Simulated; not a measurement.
Take La2O3 (space group P-3m1, No. 164; a = 3.906 Å, c = 6.040 Å) as the base.

One thing is altered: Te takes the place of O on all its sites; the structure is relaxed again.

Levels (PAW): PBEsol (420 eV, spin-orbit coupling left out); r2SCAN (500 eV, no spin-orbit coupling); HSE06 (420 eV, no spin-orbit coupling).

One geometry, relaxed with PBEsol, under each level:

```json
[
 {"level": "PBEsol", "band gap": "0.99 eV", "lowest conduction level above the VBM at special points": "Γ 0.99 eV; M 1.00 eV; K 1.37 eV; A 1.38 eV", "pressure": "0.00 GPa"},
 {"level": "r2SCAN", "band gap": "1.33 eV", "lowest conduction level above the VBM at special points": "Γ 1.33 eV; M 1.38 eV; K 1.67 eV; A 1.70 eV", "pressure": "2.62 GPa"},
 {"level": "HSE06", "band gap": "?", "lowest conduction level above the VBM at special points": "?", "pressure": "–"}
]
```

Task: Give the withheld HSE06 results.

Result: 
- HSE06, band gap: 1.52 eV
- HSE06, lowest conduction level above the VBM at special points: Γ 1.52 eV; M 1.56 eV; K 1.95 eV

Single points use the geometry relaxed with PBEsol. Their cutoffs differ, which shifts pressures a little. With Te present, leaving out spin-orbit coupling can change the band edges. No phonon test of stability was made. As relaxed here, La2Te3 is a hypothetical phase, not in the database extracts checked.
